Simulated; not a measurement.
For GaS (P6₃/mmc, No. 194, 8 atoms in the cell; start mp-556742), in a layer stacking with all Ga atoms in line along c, unlike that of β-GaS, which has the same space group, PBEsol (PAW) gives:

* **lattice parameter a**: 3.569 Å
* **c axis length**: 16.158 Å

Question: What does PBE-D3(BJ) (PAW) give for the same quantities?

Answer: 
- lattice constant a: 3.593 Å (rises by 0.7 %)
- lattice parameter c: 15.328 Å (decreases by 5.1 %)

Changes are worked out from the printed values.

Unless a cell is named, each level is at its own relaxed cell (PBEsol 22.28, PBE-D3(BJ) 21.43 Å³/atom).

Caveats: the relaxation could not lower the start's symmetry, so the cell can be a saddle point above a distorted one (PBEsol, PBE-D3(BJ)). The program's density-functional and Hartree–Fock values are scalar-relativistic unless marked +SOC, with PAW data made under PBE.

A start named mp-… is a Materials Project structure, which need not be a measured phase.

The program is an electronic-structure code.
